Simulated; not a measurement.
A computed series for Ge: response to strain

The parent structure is Ge in the diamond structure (space group Fd-3m, No. 227).

```
Ge
1.0
    0.00000     2.88111     2.88111
    2.88111     0.00000     2.88111
    2.88111     2.88111     0.00000
Ge
2
Direct
  0.50000   0.50000   0.50000
  0.75000   0.75000   0.75000
```

Cartesian axes are those of the cell as printed.

Strains are applied to the cell and any free atomic positions relax; under biaxial strain the out-of-plane vector relaxes too.

The values are results of PBE (PAW; 420 eV plane waves; no spin-orbit coupling), earlier PAW set, not measurements.

Candidates:
(a) biaxial strain −2.08 %, plane normal [111], relaxed out of plane
(b) uniaxial strain ε_xx = +4.28 %
(c) isotropic strain −0.27 %

Notes on the quantities. energy relative to the base: free energy F.

Problem. Order them by energy relative to the base, lowest first.

Solution. (c) isotropic strain −0.27 % (+0.3 meV/atom), (a) biaxial strain −2.08 %, plane normal [111], relaxed out of plane (+9.9 meV/atom), (b) uniaxial strain ε_xx = +4.28 % (+13 meV/atom)

No phonon test of stability was made.
